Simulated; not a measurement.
Base system: ZrS$_{2}$ in the CdI2 type structure (space group P-3m1, No. 164; layered, stacked along the Cartesian z axis).

```
ZrS2
1.0
    3.63482     0.00000     0.00000
   -1.81741     3.14785     0.00000
    0.00000     0.00000     5.71966
Zr S
1 2
Direct
  0.00000   0.00000   0.00000
  0.33333   0.66667   0.25534
  0.66667   0.33333   0.74466
```

Cartesian axes are those of the cell as printed.

Calculations: plane-wave PAW DFT at the PBE-D3(BJ) level (unnamed code 420 eV), scalar-relativistic without spin-orbit coupling.

Strains are applied to the cell and any free atomic positions relax; under biaxial strain the out-of-plane vector relaxes too.

One change was made to it. Results:

The valence-band top at Γ (three highest levels, from the VBM) becomes 0.00, -0.22, -0.24 eV (base: 0.00, -0.24, -0.24 eV); the band gap drops by 0.02 eV (0.66 eV → 0.64 eV).

Name the change that was made.
A. biaxial strain +2.31 %, plane normal [001], relaxed out of plane
B. uniaxial strain ε_yy = −2.11 %
C. uniaxial strain ε_xx = −0.33 %

C, uniaxial strain ε_xx = −0.33 %. For comparison, the band gap in the other runs: biaxial strain +2.31 %, plane normal [001], relaxed out of plane gives 0.79 eV; uniaxial strain ε_yy = −2.11 % gives 0.54 eV.

No phonon test of stability was made.
